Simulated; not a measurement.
**A computed series for Ti3Hg: pressure series**

Consider Ti₃Hg in the A15 (Cr3Si type) structure (space group Pm-3n, No. 223).

```
CELL_PARAMETERS angstrom
      5.12038     0.00000     0.00000
      0.00000     5.12038     0.00000
      0.00000     0.00000     5.12038
ATOMIC_POSITIONS crystal
  Ti 0.50000 0.25000 0.00000
  Ti 0.50000 0.75000 0.00000
  Ti 0.25000 0.00000 0.50000
  Ti 0.75000 0.00000 0.50000
  Ti 0.00000 0.50000 0.25000
  Ti 0.00000 0.50000 0.75000
  Hg 0.50000 0.50000 0.50000
  Hg 0.00000 0.00000 0.00000
```

Cell and atoms are relaxed at each pressure.

The values are results of Kohn–Sham DFT with the PBEsol functional, run with PAW and 420 eV plane waves, spin-orbit coupling left out, not measurements.

Notes on the quantities. enthalpy: H = E + PV relative to the base's energy.

| case | enthalpy | lattice parameter a |
|---|---|---|
| base | – | 9.676 bohr |
| pressure −2 GPa | -0.21 eV/atom | 9.727 bohr |
| pressure −1 GPa | -0.11 eV/atom | 9.701 bohr |
| pressure 0.3 GPa | +0.03 eV/atom | 9.669 bohr |
| pressure 0.7 GPa | +0.07 eV/atom | 9.659 bohr |
| pressure 1.5 GPa | +0.16 eV/atom | 9.641 bohr |
| pressure 3 GPa | +0.31 eV/atom | 9.606 bohr |
| pressure 5 GPa | +0.51 eV/atom | 9.563 bohr |
| pressure 7.5 GPa | +0.76 eV/atom | [?] |
| pressure 10 GPa | +1.01 eV/atom | 9.466 bohr |

Fill in the withheld entries from the trend.


- pressure 7.5 GPa, lattice parameter a: 9.513 bohr

Load acts through the strain it causes; cell and atoms are relaxed under it. Whether these cells are dynamically stable was not tested. Competing high-pressure phases were not computed. The final runs are not spin-polarised.
